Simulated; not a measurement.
What In on a B site, symmetric start does to BN

Take a 16-atom supercell of BN in the zinc blende structure (space group F-43m, No. 216; a = 3.6089 Å) at its relaxed geometry as the base.

It is then changed as follows: a neutral In on a B site, symmetric start, atoms relaxed at fixed cell.

The values are results of Kohn–Sham DFT with the r2SCAN functional, run with PAW and 500 eV plane waves, no spin-orbit coupling, earlier PAW set, not measurements. k-mesh 6×6×6 (Γ-centred); smearing 0.01 eV (Fermi–Dirac).

```yaml
energy_gained_by_relaxation: 13.88 eV
largest_displacement_of_a_host_atom_from_its_site_in_the_perfect_cell: 0.24 Å
mean_distance_from_the_defect_site_to_its_nearest_host_atoms: 1.80 Å (base 1.56 Å)
```

Final structure:

```
CELL_PARAMETERS angstrom
      0.00000     3.60886     3.60886
      3.60886     0.00000     3.60886
      3.60886     3.60886     0.00000
ATOMIC_POSITIONS crystal
  N  0.37564 0.37564 0.37564
  N  0.37564 0.37564 0.87307
  N  0.37564 0.87307 0.37564
  N  0.43227 0.85591 0.85591
  N  0.87307 0.37564 0.37564
  N  0.85591 0.43227 0.85591
  N  0.85591 0.85591 0.43227
  N  0.85591 0.85591 0.85591
  In 0.00000 0.00000 0.00000
  B  0.99404 0.99404 0.50596
  B  0.99404 0.50596 0.99404
  B  0.99404 0.50596 0.50596
  B  0.50596 0.99404 0.99404
  B  0.50596 0.99404 0.50596
  B  0.50596 0.50596 0.99404
  B  0.50000 0.50000 0.50000
```

Cost of the whole job for the changed cell (relaxation, final SCF and bands): roughly 4 core-minutes.

Other magnetic orders, which the real material may have, were not ruled out. The cell is small, so the values are those of an ordered compound at a high defect concentration; dilute-limit values will differ. The defect started on the symmetric site and kept its symmetry, so it may sit on a saddle. Seeded moments were not kept for In on a B site. The defect cell is spin-polarised and ends with 0.0 μB.
